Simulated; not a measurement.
Unnamed-code run on CaCoF6 (R-3, 8 atoms in the cell): self-consistent single point.

Level of theory: PBEsol, PAW files made with PBE (plane waves; the unnamed code).

The change in words: lattice scaled by 0.98. Reference geometry:
```
CELL_PARAMETERS angstrom
      2.62127     1.51339     4.73556
     -2.62127     1.51339     4.73556
      0.00000    -3.02678     4.73556
ATOMIC_POSITIONS crystal
  Ca 0.50000 0.50000 0.50000
  Co 0.00000 0.00000 0.00000
  F  0.64034 0.91940 0.21495
  F  0.35966 0.08060 0.78505
  F  0.21495 0.64034 0.91940
  F  0.78505 0.35966 0.08060
  F  0.91940 0.21495 0.64034
  F  0.08060 0.78505 0.35966
```
Moments meant for the start (each program seeds them in its own way; μB, in the order of the atoms Ca Co F F F F F F): 0.0 3.0 0.0 0.0 0.0 0.0 0.0 0.0.

Reference input (self-consistent single point, DFT, PBEsol, plane waves, PAW files made with PBE): basis.ecutwfc = 30.9 Ry; kpoints.mp_grid.grid = 4 4 4; hamiltonian.xc = pbesol; hamiltonian.pseudopotentials = {kind: paw} (the program's default PAW files); magnetization.spin_polarized = true; scf.occupations.method = fermi_dirac; scf.occupations.width = 0.0037 Ry. This run's input differs from it in these lines:

```diff
@@ -2,5 +2,5 @@
   lattice:
-    - [2.621265, 1.513388, 4.735560]
-    - [-2.621265, 1.513388, 4.735560]
-    - [0.000000, -3.026776, 4.735560]
+    - [2.568840, 1.483120, 4.640849]
+    - [-2.568840, 1.483120, 4.640849]
+    - [0.000000, -2.966240, 4.640849]
   atoms:
```

Log, with long lists cut:

```
SCF iter   1: F=—  HF=-11699.268408 eV  |F-HF|=—  |Δ(HF+E_count)|=         —  Δρ=2.32e-1 (↑7.81e-2 ↓2.32e-1)  dr2=6.12e1  dr2_m=1.22e1  M=0.602 μB ∫|m|=0.728 μB  β_m=0.30  ethr=3.10e-3  ⟨swp⟩=8.2  Hψ=5730  notcnv=0  defer=2
Mixer restart at iter 1: flushing history
all-band conjugate gradients solve this SCF's bands
preconditioner: auto → Kerker (q_TF=auto, 2.540 Å⁻¹)
   [... lines left out ...]
SCF iter  13: F=—  HF=-11692.635767 eV  |F-HF|=—  |Δ(HF+E_count)|=   1.06e-7  Δρ=2.94e-6 (↑2.14e-6 ↓2.94e-6)  dr2=2.80e-8  dr2_m=1.28e-9  M=1.000 μB ∫|m|=1.071 μB  β_m=1.00  ethr=2.71e-10  ⟨swp⟩=2.0  Hψ=1793  notcnv=0  defer=57
SCF iter  14: F=-11692.635767 eV  HF=-11692.635767 eV  |F-HF|=1.17e-8  |Δ(HF+E_count)|=   2.04e-8  Δρ=2.39e-6 (↑1.99e-6 ↓2.39e-6)  dr2=1.74e-8  dr2_m=1.40e-10  M=1.000 μB ∫|m|=1.071 μB  ethr=4.05e-11  ⟨swp⟩=9.1  Hψ=4798  notcnv=0
SCF 1 converged in 14 iterations: F = -11692.635767 eV  dr2 = 1.74e-8
Magnetization: 1.0000 μB (35.0000 up, 34.0000 down)
Absolute magnetization: 1.0760 μB (∫|ρ↑−ρ↓|, with the PAW one-centre terms)
Spin contamination: 0.0049 ħ² per cell (⟨S²⟩ above its minimum at these occupations)
Per-site moments (μB) at R_I (Å): [(-0.00015012611663995452, 0.9174635531603322), (0.7302364171239786, 0.7462470461878739), (0.03063277406459309, 0.7462470461878742), (0.030632774064593207, 0.746247046187874), (0.030632774064593294, [...]
Free energy (F): -11692.635767 eV
Internal energy: -11692.562905 eV  (E = F + TS)
E sigma→0 (E₀):  -11692.599336 eV
Entropy (-TS):   -0.072863 eV (-9.108 meV/atom)
Fermi energy:    2.593442 eV
--- Forces (eV/Å), atoms counted from 1 ---
  atom   1  Ca     0.00000000    -0.00000000    -0.00000000
   [... lines left out ...]
  atom   8  F     -0.39598056     0.41124003    -0.42055937
--- Stress (GPa, compression-positive) ---
       -1.472436      -0.000000      -0.000000
        0.000000      -1.472436       0.000000
       -0.000000      -0.000000      -1.437371
  P = ⅓ Tr σ = -1.4607 GPa (-14.607 kbar)
  The stress holds the Pulay correction. Without it, at fixed plane waves, as pw.x and ABINIT print it: P = -1.8936 GPa
```

The run converged in 14 iterations. Against the reference run the free energy goes down by 21.4 meV/atom, the pressure goes from -6.52 to -1.46 GPa, the largest force goes from 1.124 to 0.709 eV/Å and the size of the net moment stays at 0.12 μB/atom.

The starting cell comes from a database of computed structures (which also holds hypothetical and non-ambient phases and stackings), without a prior relaxation at this level. For this run, on top of that: lattice scaled by 0.98. The moments shrank to a small part of their start, a low-spin state that need not be the lowest. The unnamed code's pressure includes its estimate of the finite-basis (Pulay) stress.

Keys are those of the unnamed code.
